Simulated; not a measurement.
The structure below was relaxed with DFT with PBEsol, PAW potentials and a 420 eV plane-wave cutoff, no SOC, at pressure 7.5 GPa.

```
CELL_PARAMETERS angstrom
      0.00000     2.08865     2.08865
      2.08865     0.00000     2.08865
      2.08865     2.08865     0.00000
ATOMIC_POSITIONS crystal
  Ga 0.00000 0.00000 0.00000
  N  0.50000 0.50000 0.50000
```

### Question
Find the space group and the Wyckoff positions.

### Answer
Space group Fm-3m (No. 225); a = b = c = 4.1773 Å, α = β = γ = 90.00°

```
atom  site  symmetry       x       y       z
----  ----  --------  ------  ------  ------
Ga      4a      m-3m  0.0000  0.0000  0.0000
N       4b      m-3m  0.5000  0.5000  0.5000
```

### Question
Describe the coordination.

### Answer
The crystal has 8 atoms in its conventional cell. Conventional cell: a = 4.1773 Å, b = 4.1773 Å, c = 4.1773 Å, α = 90.00°, β = 90.00°, γ = 90.00°. Ga is surrounded by 6 N at 2.089 Å (octahedral). N has 6 Ga at 2.089 Å (octahedral). (Neighbours: up to the widest gap in distance over summed covalent radii, below 1.35, at either atom; cation-cation and far metal-metal contacts left out.)

Load acts through the strain it causes; cell and atoms are relaxed under it. No phonon test of stability was made. No other phases were tried under pressure. The cell was made from GaN in the rock salt structure (space group Fm-3m, No. 225) by this change: pressure 7.5 GPa. This is not the structure that GaN has at room temperature and ambient pressure.
